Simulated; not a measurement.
(GaN)13/(VN)7 rock salt (110) superlattice on VN (GaN held in this type, which need not be the stable form) (the substrate's cell is 0.1 % off cubic on its mesh, so the two in-plane strains differ)

A (110) superlattice of 13 layers of GaN and 7 of VN (both in the rock salt type), in-plane lattice that of VN; the cell holds Ga13N20V7 (GaN held in this type, which need not be the stable form); the substrate's cell, relaxed on its own mesh, departs from cubic by 0.1 %.

Calculation: PBE (plane waves to 420 eV, PAW). No spin–orbit coupling; the runs are not spin-polarised. Its k-point mesh 13×9×2, Fermi–Dirac width 0.05 eV.

```
Quantity                                                                                                                                                                              Value
----------------------------------------------------------------------  -------------------------------------------------------------------------------------------------------------------
period                                                                                                                                                                              30.36 Å
in-plane lattice vector                                                                                                                                                             2.909 Å
strain of bulk GaN held on this lattice, in plane and along the normal                                                                                      -3.60 and -3.46 %, then +1.80 %
band offsets                                                            not given, since the middle of a layer isn't like its bulk (the averaged potential bends, or planes rumple or pair)
```

```xyz
40
Lattice="2.9095 0.0000 0.0000 0.0000 4.1206 0.0000 0.0000 0.0000 30.3558" Properties=species:S:1:pos:R:3 pbc="T T T"
Ga     0.0000     0.0000     0.0888
N      0.0000     2.0603    -0.0160
Ga     1.4547     2.0603     1.5718
N      1.4547     0.0000     1.5818
Ga     0.0000     0.0000     3.1423
N      0.0000     2.0603     3.0993
Ga     1.4547     2.0603     4.6669
N      1.4547     0.0000     4.6549
Ga     0.0000     0.0000     6.2110
N      0.0000     2.0603     6.1920
Ga     1.4547     2.0603     7.7456
N      1.4547     0.0000     7.7398
Ga     0.0000     0.0000     9.2838
N      0.0000     2.0603     9.2838
Ga     1.4547     2.0603    10.8220
N      1.4547     0.0000    10.8278
Ga     0.0000     0.0000    12.3566
N      0.0000     2.0603    12.3756
Ga     1.4547     2.0603    13.9007
N      1.4547     0.0000    13.9127
Ga     0.0000     0.0000    15.4253
N      0.0000     2.0603    15.4683
Ga     1.4547     2.0603    16.9958
N      1.4547     0.0000    16.9857
Ga     0.0000     0.0000    18.4788
N      0.0000     2.0603    18.5836
V      1.4547     2.0603    20.2166
N      1.4547     0.0000    20.0047
V      0.0000     0.0000    21.4868
N      0.0000     2.0603    21.6050
V      1.4547     2.0603    23.0367
N      1.4547     0.0000    22.9786
V      0.0000     0.0000    24.4617
N      0.0000     2.0603    24.4617
V      1.4547     2.0603    25.8867
N      1.4547     0.0000    25.9448
V      0.0000     0.0000    27.4366
N      0.0000     2.0603    27.3183
V      1.4547     2.0603    28.7068
N      1.4547     0.0000    28.9187
```
